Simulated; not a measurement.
Take GaSb in the zinc blende structure (space group F-43m, No. 216; a = 6.1120 Å) as the base.

All numbers come from PBEsol, without spin-orbit coupling, earlier PAW set.

Before the change:

Gap character: absent
Band gap: zero
Density: 5.57 g/cm³

The change: full substitution Ga → Al, then cell and atoms are relaxed.

Tabulated Pauling electronegativity and covalent radius: Ga 1.81, 1.22 Å; Al 1.61, 1.21 Å.

**Question.** Predict the new gap character.

**Answer.** The gap character becomes indirect, Γ → Γ–X (92 % along) (base: absent).

**Question.** Predict the new band gap.

**Answer.** The band gap becomes 1.14 eV (base: zero).

**Question.** Predict the new hole mass.

**Answer.** The hole mass (degenerate bands, along [100]) amounts to 0.086, 0.35, 0.35 mₑ (at Γ).

**Question.** What does the calculation give for the density after the change?

**Answer.** The density falls by 1.34 g/cm³ to 4.23 g/cm³.

Spin-orbit coupling, missing from the scalar runs, can matter with Sb. Masses are band curvatures over ±0.01 Å⁻¹ around the edge. Whether these cells are dynamically stable was not tested. The final runs are not spin-polarised. The zero or small gap of GaSb can change with the level of theory.
